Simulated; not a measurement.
The parent structure is ZnSnP2 in the chalcopyrite structure (space group I-42d, No. 122; a = 5.622 Å, c = 11.281 Å).

Levels (PAW): PBEsol (420 eV, no spin-orbit coupling); r2SCAN (500 eV, without spin-orbit coupling).

The geometry is relaxed with PBEsol.

| Item | Value |
|---|---|
| PBEsol lowest conduction level above the VBM at special points | Γ 0.80 eV; X 1.04 eV; M 1.23 eV; R 1.39 eV |
| PBEsol pressure | 0.00 GPa |
| PBEsol gap character | direct at Γ |

### Question
What does r2SCAN give at this geometry for the lowest conduction level above the VBM at special points, pressure and gap character?

### Answer
The lowest conduction level above the VBM at special points becomes Γ 1.29 eV; X 1.43 eV; M 1.57 eV; R 1.77 eV (PBEsol: Γ 0.80 eV; X 1.04 eV; M 1.23 eV; R 1.39 eV); the pressure goes from zero to 0.97 GPa; the gap character is still direct at Γ.

Single points use the geometry relaxed with PBEsol. Their cutoffs differ, which shifts pressures a little. Gaps are read on the SCF mesh and a high-symmetry path. Stability against distortions was not tested.
